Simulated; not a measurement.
System: K vacancy in KBr (Fm-3m) (charge state -1). The step: a nearby K atom hops onto the vacant site; the atom moves 4.53 Å along (0.00, -0.48, -0.48) of the unit cell; the moving atom starts with neighbours 2 Br at 3.29, Br at 3.36, Br at 3.38, Br at 3.41, Br at 3.42 Å and ends with 2 Br at 3.29, 2 Br at 3.37, 2 Br at 3.42 Å. DFT values are from the program (plane-wave PAW, 420 eV unless said) in a cell of 64 host sites, spin-restricted, static, with no finite-size correction. The charge state is imposed; whether it is stable for some Fermi level was not computed. Forms of the defect that were not tried may lie lower. For the PBE band: the saddle point's order was not checked, and it lies on a symmetry element of the cell, where a band can be held.

```json
[
 {"Level": "CHGNet universal potential (has no charge state), its own band", "Forward barrier (eV)": "0.54", "Cost of the band or of the saddle's single point": "-"},
 {"Level": "PBE, the Γ point alone, band relaxed", "Forward barrier (eV)": "0.60", "Cost of the band or of the saddle's single point": "around 17 core-minutes (rough)"},
 {"Level": "PBE, a 2×2×2 k-point mesh shifted by half a step, same geometries", "Forward barrier (eV)": "0.61", "Cost of the band or of the saddle's single point": "roughly 5 core-minutes"}
]
```

The program is a code for electronic structure.
